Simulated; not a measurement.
**PBE against r2SCAN: AlAs, isotropic strain −4.93 %**

The reference is AlAs in the zinc blende structure (space group F-43m, No. 216; a = 5.728 Å).

(Cell as relaxed with PBE.)

Levels (PAW, earlier PAW set): PBE (420 eV, no spin-orbit coupling); r2SCAN (500 eV, spin-orbit coupling left out).

Each level relaxes its own structure.

| base | PBE | r2SCAN |
|---|---|---|
| volume per atom | 23.49 Å³ | 22.86 Å³ |
| lattice parameter a | 5.728 Å | 5.677 Å |
| band gap | 1.50 eV | 1.81 eV |

Perturbation: every lattice vector is shortened by 4.93 %, atoms relaxed at fixed cell.

```csv
quantity,PBE,r2SCAN
electron mass,"0.74 mₑ along k, 0.22 mₑ across (at X)",[?]
energy relative to the base (free energy F),+127 meV/atom,[?]
pressure,14.06 GPa,[?]
```

Problem. What does r2SCAN give?

Solution. 
- electron mass, r2SCAN: 0.70 mₑ along k, 0.22 mₑ across (at X)
- energy relative to the base (free energy F), r2SCAN: +139 meV/atom
- pressure, r2SCAN: 15.77 GPa

PBE's energy relative to the base lies 12 meV/atom below r2SCAN's; PBE's pressure lies 1.71 GPa below r2SCAN's. Neither level is exact; r2SCAN is the comparison here, not a measurement.

Masses are band curvatures over ±0.01 Å⁻¹ around the edge. Along k means along the line from Γ to the band edge. No phonon test of stability was made.
